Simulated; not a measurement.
Start from GaAgS2 in the chalcopyrite structure (space group I-42d, No. 122; a = 5.651 Å, c = 10.499 Å). Axes: x, y, z lie along a, b, c of the conventional cell.

Perturbation: biaxial strain −2.28 %, plane normal [001], relaxed out of plane (Cartesian); in-plane vectors clamped, the third vector and the atoms free.

Levels (PAW): PBEsol (420 eV, spin-orbit coupling left out); r2SCAN (500 eV, no spin-orbit coupling); HSE06 (420 eV, without spin-orbit coupling).

At the geometry relaxed with PBEsol, these levels gave the following band gaps, in shuffled order: (a) 2.19 eV, (b) 0.94 eV, (c) 1.51 eV.

Q: Match each gap to its level.

A: (a) HSE06; (b) PBEsol; (c) r2SCAN.

Single points use the geometry relaxed with PBEsol. No phonon test of stability was made.
